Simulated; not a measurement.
Take BN in the zinc blende structure (space group F-43m, No. 216; a = 3.625 Å) as the base. Axes: x, y, z lie along the cube axes.

Computed with Kohn–Sham DFT with the PBE functional, run with PAW and 420 eV plane waves, no spin-orbit coupling.

One thing is altered: uniaxial strain ε_zz = +1.00 %, all other strain components held at zero, atoms relaxed at fixed cell.

Problem. Predict the stress tensor and what it implies for the stiffness.

Solution. Stress of the strained cell less that of the base (GPa, compression positive):
```
  -1.60    0.00    0.00
   0.00   -1.60    0.00
   0.00    0.00   -7.69
```

Then −Δσ_ii/ε with ε = 0.0100 gives relaxed-ion elastic constants: C33 ≈ 769 GPa, C13 ≈ 160 GPa and C23 ≈ 160 GPa.

Stability against distortions was not tested.
